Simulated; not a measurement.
# A computed series for SiC: pressure series

Take SiC (space group Pnma, No. 62) as the base.

```yaml
crystal:
  lattice:
    - [5.87548, 0.00000, 0.00000]
    - [0.00000, 3.14082, 0.00000]
    - [0.00000, 0.00000, 5.19692]
  atoms:
    - { symbol: Si, position: [0.65909, 0.75000, 0.90493] }
    - { symbol: Si, position: [0.84091, 0.25000, 0.40493] }
    - { symbol: Si, position: [0.34091, 0.25000, 0.09507] }
    - { symbol: Si, position: [0.15909, 0.75000, 0.59507] }
    - { symbol: C, position: [0.32659, 0.75000, 0.89422] }
    - { symbol: C, position: [0.17341, 0.25000, 0.39422] }
    - { symbol: C, position: [0.67341, 0.25000, 0.10578] }
    - { symbol: C, position: [0.82659, 0.75000, 0.60578] }
```

Cell and atoms are relaxed at each pressure.

Calculations: PBE (PAW, no spin-orbit coupling).

Candidates:
(a) P = 1.5 GPa
(b) P = 10 GPa
(c) P = 0.7 GPa
(d) P = 5 GPa

Base values:

```
Property   Result
--------  -------
Band gap  2.54 eV
```

Order them by band gap, highest first.

(b) P = 10 GPa (2.84 eV), (d) P = 5 GPa (2.69 eV), (a) P = 1.5 GPa (2.58 eV), (c) P = 0.7 GPa (2.56 eV)

Relaxations keep the symmetry of their start, so a distortion to a lower symmetry or another phase is not found. The base is a generated model structure; SiC need not exist in this form. This is not the ambient-pressure structure of SiC.
